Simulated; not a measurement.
PBE against r2SCAN: Ge, strain tensor (xx, yy, zz, yz, xz, xy) = (+1.46, +0.42, −1.92, −1.16, −0.89, +0.91) %

Start from Ge in the diamond structure (space group Fd-3m, No. 227; a = 5.7622 Å). Axes: x, y, z lie along the cube axes.

(Cell as relaxed with PBE.)

Levels (PAW, earlier PAW set): PBE (420 eV, spin-orbit coupling left out); r2SCAN (500 eV, without spin-orbit coupling).

Each level relaxes its own structure.

```json
[
 {"base": "volume per atom", "PBE": "23.92 Å³", "r2SCAN": "22.82 Å³"},
 {"base": "lattice parameter a", "PBE": "5.762 Å", "r2SCAN": "5.673 Å"},
 {"base": "band gap", "PBE": "zero", "r2SCAN": "0.37 eV"}
]
```

Now apply this change: strain tensor (xx, yy, zz, yz, xz, xy) = (+1.46, +0.42, −1.92, −1.16, −0.89, +0.91) %; the atoms relax in the strained cell.

```tsv
quantity	PBE	r2SCAN
energy relative to the base (free energy F)	+7.6 meV/atom	?
pressure (mean of the normal stresses, compression positive)	0.1 GPa	?
shortest interatomic distance	2.486 Å	?
```

Predict the r2SCAN column.


- energy relative to the base (free energy F), r2SCAN: +9.1 meV/atom
- pressure (mean of the normal stresses, compression positive), r2SCAN: 0.1 GPa
- shortest interatomic distance, r2SCAN: 2.447 Å

PBE's energy relative to the base lies 1.5 meV/atom below r2SCAN's; PBE's shortest interatomic distance lies 0.039 Å above r2SCAN's (1.6 %); the two agree on the pressure. Neither level is exact; r2SCAN is the comparison here, not a measurement.

Stability against distortions was not tested. A zero or small gap of Ge and Ge under strain tensor (xx, yy, zz, yz, xz, xy) = (+1.46, +0.42, −1.92, −1.16, −0.89, +0.91) % can be the functional's error rather than a property of the material.
